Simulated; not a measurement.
Results of PBE0-D3(BJ) (PAW) for rock-salt ZnO (high-pressure phase).

Run with plane-wave cutoff 460 eV, 10×10×10 k mesh, Fermi–Dirac smearing 0.01 eV, scalar-relativistic PAW data made under PBE.

Energies at three volumes about the minimum:

```
V (Å³/atom)  E − E_lowest (meV/atom)
-----------  -----------------------
9.254                           4.55
9.491                           0.00
9.741                           3.36
```

Question: Fit a parabola by hand: where is the minimum, what lattice constant follows, and what is the bulk modulus?

Answer: Slopes: (0.00 − 4.55)/(9.491 − 9.254) = -19.198 and (3.36 − 0.00)/(9.741 − 9.491) = 13.440 meV/Å³. Curvature E″ = 2 × (13.440 − (-19.198))/(9.741 − 9.254) = 134.037 meV/Å⁶. From the middle of the first interval, the slope vanishes at V0 = 9.3725 − (-19.198)/134.037 = 9.516 Å³/atom. B = V0 E″ = 9.516 × 134.037 meV/Å³ × 0.1602 GPa per meV/Å³ = 204 GPa. With 8 atoms in the cube, a = (8 × 9.516)^(1/3) = 4.238 Å. The full Birch–Murnaghan fit to all volumes gives V0 = 9.510 Å³/atom and B0 = 202 GPa.

Note: the relaxation could not lower the start's symmetry, so the cell can be a saddle point above a distorted one.
